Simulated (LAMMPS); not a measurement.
MD of NiAl (CsCl type) at zero pressure over temperature, 4394 atoms; each row names its start.

Level of theory: classical MD, pair style eam/alloy, file NiAlH_jea.eam.alloy, run in LAMMPS.

```
T (K), start                                 state                    volume                  enthalpy  first peak of g(r), Al-Ni  coordination number of Al by Ni                        D(Al)                        D(Ni)
-------------  -----------------------------------  ------------------------  ------------------------  -------------------------  -------------------------------  ---------------------------  ---------------------------
100, crystal   crystal; no diffusion seen in 30 ps  11.7787 ± 0.0001 Å³/atom  -4.3994 ± 0.0001 eV/atom        2.49 Å, height 21.5          8.0 (counted to 3.38 Å)                            -                            -
300, crystal   crystal; no diffusion seen in 30 ps  11.8717 ± 0.0002 Å³/atom  -4.3469 ± 0.0001 eV/atom        2.49 Å, height 13.8          8.0 (counted to 3.46 Å)                            -                            -
1140, crystal  crystal; no diffusion seen in 30 ps  12.4094 ± 0.0006 Å³/atom  -4.1053 ± 0.0001 eV/atom         2.49 Å, height 6.7         8.00 (counted to 3.66 Å)                            -                            -
1420, crystal  crystal; no diffusion seen in 30 ps    12.745 ± 0.001 Å³/atom  -4.0055 ± 0.0003 eV/atom         2.50 Å, height 5.7         8.00 (counted to 3.66 Å)                            -                            -
2280, crystal                               liquid    15.285 ± 0.002 Å³/atom  -3.5199 ± 0.0003 eV/atom         2.48 Å, height 2.7         6.22 (counted to 3.54 Å)  (1.41 ± 0.02) × 10^-4 cm²/s  (1.37 ± 0.02) × 10^-4 cm²/s
1040, melt                                  liquid    13.864 ± 0.003 Å³/atom  -3.9321 ± 0.0001 eV/atom         2.50 Å, height 4.0         6.71 (counted to 3.46 Å)  (1.25 ± 0.02) × 10^-5 cm²/s  (1.20 ± 0.05) × 10^-5 cm²/s
1330, melt                                  liquid    14.223 ± 0.003 Å³/atom  -3.8266 ± 0.0004 eV/atom         2.48 Å, height 3.5         6.52 (counted to 3.46 Å)  (3.46 ± 0.03) × 10^-5 cm²/s    (3.4 ± 0.1) × 10^-5 cm²/s
1520, melt                                  liquid    14.455 ± 0.004 Å³/atom  -3.7600 ± 0.0006 eV/atom         2.48 Å, height 3.3         6.50 (counted to 3.50 Å)  (5.38 ± 0.10) × 10^-5 cm²/s    (5.3 ± 0.2) × 10^-5 cm²/s
1710, melt                                  liquid    14.668 ± 0.002 Å³/atom  -3.6980 ± 0.0004 eV/atom         2.48 Å, height 3.1         6.40 (counted to 3.50 Å)    (7.1 ± 0.2) × 10^-5 cm²/s    (6.9 ± 0.1) × 10^-5 cm²/s
1900, melt                                  liquid    14.878 ± 0.002 Å³/atom  -3.6367 ± 0.0002 eV/atom         2.49 Å, height 3.0         6.41 (counted to 3.54 Å)  (9.43 ± 0.02) × 10^-5 cm²/s    (9.2 ± 0.2) × 10^-5 cm²/s
2090, melt                                  liquid    15.085 ± 0.003 Å³/atom  -3.5775 ± 0.0003 eV/atom         2.48 Å, height 2.8         6.18 (counted to 3.50 Å)  (1.14 ± 0.01) × 10^-4 cm²/s  (1.13 ± 0.02) × 10^-4 cm²/s
2380, melt                                  liquid    15.391 ± 0.002 Å³/atom  -3.4898 ± 0.0004 eV/atom         2.47 Å, height 2.6         6.30 (counted to 3.58 Å)  (1.55 ± 0.02) × 10^-4 cm²/s  (1.46 ± 0.02) × 10^-4 cm²/s
2660, melt                                  liquid    15.682 ± 0.004 Å³/atom  -3.4070 ± 0.0004 eV/atom         2.46 Å, height 2.5         6.19 (counted to 3.58 Å)  (1.88 ± 0.05) × 10^-4 cm²/s  (1.89 ± 0.01) × 10^-4 cm²/s
```

Measured melting point: 1911 K (chemicals 1.5.2 (Python package), Misc/Physical Constants of Inorganic Compounds.csv; one source, unchecked).

Caution (rows 1140, crystal; 1420, crystal; 2280, crystal; 1040, melt; 1330, melt; 1520, melt; 1710, melt; 1900, melt; 2090, melt; 2380, melt; 2660, melt): a run this short can hold a crystal over, or a liquid under, the potential's own melting point, which these runs don't give.

From the crystal rows between 100 and 300 K, estimate the mean linear expansion coefficient and the heat capacity. The slope of ln V over three gives 13 × 10^-6 /K, and dH/dT = 3.0 kB/atom. Nuclei are classical here, so the heat capacity stays near 3 kB/atom, where a real crystal's falls off below its Debye temperature.

Fit an Arrhenius law to the diffusion of Al in the liquid. ln D against 1/T from 1040 to 2660 K gives an activation energy of 0.40 eV and D0 = 0.0011 cm²/s.

Fit an Arrhenius law to the diffusion of Ni in the liquid. ln D against 1/T from 1040 to 2660 K gives an activation energy of 0.40 eV and D0 = 0.0010 cm²/s.

States go by the mean squared displacement: a species diffuses where it passes 1.5 Å², still rises and gives D over 1e-6 cm²/s; a crystal has left its structure where atoms lie 0.35 Å off their sites on average or a cubic box changes its shape by 3 %, or the axial ratios of another lie 8 % off the starting cell's, which the potential's own relaxation can also do.

Errors of D are the spread over four groups of atoms in one short run; a floor of about 5 %, a picked value, is safer.

The ± values are statistical; the model's systematic error is not in them.
